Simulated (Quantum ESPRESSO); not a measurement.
Quantum ESPRESSO is run on a sheet of Te2Pt (3 atoms in the cell), and the run fails. The aim is a self-consistent single point with DFT, LDA (PZ), plane waves, GBRV 1.5 ultrasoft (LDA) pseudopotentials.

Cell that was meant: a = 4.0136 Å, b = 4.0136 Å, c = 17.2633 Å, α = 90.00°, β = 90.00°, γ = 120.00°.

Part of the input:

```fortran
/
&ELECTRONS
   conv_thr = 1.0e-11
   electron_maxstep = 3
   mixing_beta = 0.3
/
ATOMIC_SPECIES
```

Output, abridged:

```
     Self-consistent Calculation

     iteration #  1     ecut=    40.00 Ry     beta= 0.30

     negative rho (up, down):  1.758E-01 0.000E+00

     total energy              =    -263.36198669 Ry
     estimated scf accuracy    <       1.87580007 Ry

     iteration #  2     ecut=    40.00 Ry     beta= 0.30

     negative rho (up, down):  1.762E-01 0.000E+00

     total energy              =    -263.76294854 Ry
     estimated scf accuracy    <       0.97854223 Ry

     iteration #  3     ecut=    40.00 Ry     beta= 0.30

     negative rho (up, down):  1.739E-01 0.000E+00

     total energy              =    -263.85647722 Ry
     estimated scf accuracy    <       0.03401337 Ry
     End of self-consistent calculation

     convergence NOT achieved after   3 iterations: stopping

   JOB DONE.
```

Problem. Find the mistake and give the fix.

Solution. The fault is an iteration limit that is too low. The loop is cut before its threshold is met, so whatever is printed at the end is not self-consistent. To fix it, raise the limit, or leave it to the default. The run ended unconverged after 3 iterations.

The sound input it was made from differs as follows (other fixes are possible):
```diff
-   electron_maxstep = 3
```

With that input, the run converged in 19 iterations: free energy E − TS -3590.0408 eV; Fermi level (on the code's own zero) -0.01 eV; pressure averaged over the cell with its vacuum -4.58 GPa; largest force (vector length) 2.573 eV/Å (DFT, LDA (PZ), plane waves, GBRV 1.5 ultrasoft (LDA) pseudopotentials).

On the sound input: the starting cell was generated: these elements placed on a structure prototype, without a prior relaxation; it need not be a known phase or ordering of this composition. Its atoms were displaced at random. Spin polarisation is off. Forces in this geometry exceed 1 eV/Å.
